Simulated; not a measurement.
**A computed series for KF: pressure series**

Take KF in the rock salt structure (space group Fm-3m, No. 225; a = 5.4208 Å) as the base.

Cell and atoms are relaxed at each pressure.

Levels (PAW): PBE (420 eV, scalar-relativistic without spin-orbit coupling); r2SCAN (500 eV, no SOC).

The base cell above is that of PBE; each level relaxes its own structures.

```tsv
case	shift of the gap caused by the change, PBE	shift of the gap caused by the change, r2SCAN
pressure −2 GPa	-0.40 eV	-0.35 eV
pressure −1 GPa	-0.18 eV	-0.16 eV
pressure 0.9 GPa	+0.15 eV	+0.13 eV
pressure 2.1 GPa	+0.32 eV	+0.29 eV
pressure 4.5 GPa	+0.63 eV	+0.58 eV
pressure 9 GPa	+1.09 eV	+1.00 eV
pressure 15 GPa	+1.55 eV	+1.43 eV
pressure 22.5 GPa	+1.97 eV	+1.75 eV
pressure 30 GPa	+2.04 eV	+1.59 eV
```

The two levels differ by at most about 0.45 eV. They disagree on the order of pressure 30 GPa and pressure 22.5 GPa.

Load acts through the strain it causes; cell and atoms are relaxed under it. Whether these cells are dynamically stable was not tested. All rows keep the rock salt structure. Real KF goes over to the CsCl structure under pressure, so the rows at high pressure describe a hypothetical rock salt phase.
